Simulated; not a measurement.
A calculation on corundum Ti₂O₃, which ended metallic and without magnetic moments, returned lattice constant a 5.039 Å, lattice parameter c 13.882 Å, equilibrium volume per atom 10.17 Å³/atom.

### Question
Which level of theory produced these numbers?
A. LDA
B. PBE
C. PBEsol
D. r²SCAN

### Answer
C, PBEsol

The others give: LDA 4.992 Å, 13.766 Å, 9.90 Å³/atom; PBE 5.099 Å, 14.015 Å, 10.52 Å³/atom; r²SCAN 5.093 Å, 13.776 Å, 10.31 Å³/atom.

All four levels ended in a non-magnetic metal, whereas real Ti₂O₃ is a small-gap semiconductor at room temperature. Each level is at its own relaxed cell (LDA 9.90, PBE 10.52, PBEsol 10.17, r²SCAN 10.31 Å³/atom).

The program's density-functional and Hartree–Fock values are scalar-relativistic unless marked +SOC, with PAW data made under PBE.
